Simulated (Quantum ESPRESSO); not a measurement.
Short convergence ladders for Pb (P6_3/mmc, 2 atoms in the cell)

```
Pb
1.0
    3.45423     0.00000     0.00000
   -1.72712     2.99145     0.00000
    0.00000     0.00000     5.96740
Pb
2
Direct
  0.33333   0.66667   0.25000
  0.66667   0.33333   0.75000
```

Base method: LDA (PZ), GBRV 1.5 ultrasoft (LDA) pseudopotentials (plane waves; Quantum ESPRESSO).

Base settings: ecutwfc = 40 Ry; ecutrho = 200 Ry; occupations = smearing; smearing = gaussian; degauss = 0.0073499 Ry; potentials = {Pb: pb_lda_v1.uspp.F.UPF}; K_POINTS = automatic 8 8 4 0 0 0; conv_thr = 1e-10 Ry.

**Zone-centre phonons against the mesh**

In this ladder: ph.x.tr2_ph = 1e-14; ph.x.fildyn = dyn.G; dynmat.x.fildyn = dyn.G; dynmat.x.asr = crystal.

Frequencies are those of the unrelaxed cell, without the LO-TO term of polar crystals.

Only quantities that move along the ladder and can be compared are tabulated.

```tsv
K_POINTS	highest zone-centre frequency (cm⁻¹)
automatic 3 3 2 0 0 0	48.4
automatic 5 5 3 0 0 0	43.8
automatic 7 7 4 0 0 0	0.0
automatic 11 11 6 0 0 0	55.9
automatic 13 13 7 0 0 0	42.4
```

The 0.0 at 7 7 4 is that of the acoustic modes, which the sum rule sets to zero: no optical mode is real on that mesh. As the meshes on either side give at least one real optical mode, this is an artefact of the mesh. The highest frequency alone does not tell whether the crystal is stable, since lower modes may still be imaginary.

Coarsest K_POINTS that holds the highest zone-centre frequency within 10 cm⁻¹: not settled: the last two steps still differ by 14 cm⁻¹, over half the tolerance, so the ladder does not show it.

**The force threshold of a relaxation**

On Pb (P-3m1, 2 atoms in the cell): one atom moved by 0.15 angstrom.

In this ladder: calculation = relax; tprnfor = default; tstress = default.

The mesh stays at the base's, so the ladder's end is converged at best in this setting alone.

Only quantities that move along the ladder and can be compared are tabulated.

```tsv
forc_conv_thr	free energy less the last step's (meV/atom)	largest force left (eV/Å)	relaxation steps
0.0078 Ry/bohr	0.54	0.0458	0
0.0019 Ry/bohr	0.54	0.0458	0
0.00078 Ry/bohr	0.09	0.0185	6
0.00019 Ry/bohr	0.00	0.0037	7
3.9e-05 Ry/bohr	0.00	0.0002	8
```

Coarsest forc_conv_thr that holds the free energy within 0.5 meV/atom of the last step, with all finer ones: 0.00078 Ry/bohr; the step before is off by 0.54 meV/atom.

Coarsest forc_conv_thr that holds the largest force left within 0.02 eV/Å of the last step, with all finer ones: 0.00078 Ry/bohr; the step before is off by 0.046 eV/Å.

Two neighbours can agree and both be off: 0.0078 Ry/bohr and 0.0019 Ry/bohr differ by 0.00 meV/atom in the free energy, yet lie about 0.54 meV/atom from the last step.

On the base run: this is hcp lead, not the fcc phase that is stable at ambient conditions. The starting cell comes from a database of computed structures (which also holds hypothetical and non-ambient phases and stackings), without a prior relaxation at this level. Its lattice was rescaled by up to half a per cent.
